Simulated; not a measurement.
Defect: C-vacancy pair (C on one host N site, one N site vacant) in zinc-blende BN, neutral cell. The step: a nearby N atom hops onto the vacant site (C-vacancy distance between ideal sites 2.56 → 4.44 Å); the atom moves 2.52 Å along (-0.49, 0.00, 0.49) of the unit cell; the moving atom starts with neighbours B at 1.53, 2 B at 1.57, B at 1.59 Å and ends with B at 1.52, B at 1.55, B at 1.57, B at 1.62 Å. DFT values are from the program (plane-wave PAW, 420 eV unless said) in a cell of 64 host sites, spin-restricted, static, with no finite-size correction. The charge state is imposed; whether it is stable for some Fermi level was not computed. Forms of the defect that were not tried may lie lower. For the PBE band: the saddle point's order was not checked.

```json
[
 {"Level": "CHGNet universal potential (has no charge state), its own band", "Forward barrier (eV)": "2.79", "Cost of the band or of the saddle's single point": "-"},
 {"Level": "PBE, a 2×2×2 k-point mesh shifted by half a step, band relaxed", "Forward barrier (eV)": "7.00", "Cost of the band or of the saddle's single point": "roughly 14 core-minutes"},
 {"Level": "PBE, a 3×3×3 k-point mesh shifted by half a step, same geometries", "Forward barrier (eV)": "7.00", "Cost of the band or of the saddle's single point": "roughly 60 core-seconds"},
 {"Level": "r2SCAN at 500 eV, a 2×2×2 k-point mesh shifted by half a step, same geometries", "Forward barrier (eV)": "7.31", "Cost of the band or of the saddle's single point": "around 40 core-seconds (rough)"}
]
```

The program is a first-principles code.
